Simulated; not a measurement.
zinc blende InAs, (001) cell, strained to InAs +1.0% (held in plane at the lattice of InAs strained by +1 %): strain +1.07 and +1.07 % in plane, -1.23 % along the normal after relaxing.

```xyz
4
Lattice="4.4215 0.0000 0.0000 0.0000 4.4215 0.0000 0.0000 0.0000 6.1112" Properties=species:S:1:pos:R:3 pbc="T T T"
In     0.0000     0.0000     0.0000
As     2.2108     0.0000     1.5278
In     2.2108     2.2108     3.0556
As     0.0000     2.2108     4.5834
```

Methods: PBE (plane waves to 420 eV, PAW); r2SCAN (plane waves to 500 eV, PAW); PBE with spin-orbit coupling (plane waves to 420 eV, PAW); HSE06 (plane waves to 420 eV, PAW); HSE06 with spin-orbit coupling (plane waves to 420 eV, PAW). Geometries and values that name no level are of the first. Values not marked SOC have no spin–orbit coupling; PBE gaps are too small against experiment. Its k-point mesh 7×7×5, Fermi–Dirac width 0.01 eV. HSE06 ran on meshes of its own (5×5×3, 4×4×3); its edges and gaps are taken over the mesh and over extra points off it, mostly where PBE has its edges.

All levels ran on one geometry.

```
level       mesh    gap (eV)  valence edge over the mean potential (eV)  conduction edge (eV)
---------  -----  ----------  -----------------------------------------  --------------------
PBE        7×7×5  under 0.05                                          –                     –
r2SCAN     7×7×5  under 0.05                                          –                     –
HSE06      5×5×3         ___                                          –                     –
PBE+SOC    7×7×5  under 0.05                                          –                     –
HSE06+SOC  4×4×3         ___                                          –                     –
```

### Question
Complete the blanks.

### Answer

- HSE06, gap (eV): under 0.05
- HSE06+SOC, gap (eV): under 0.05
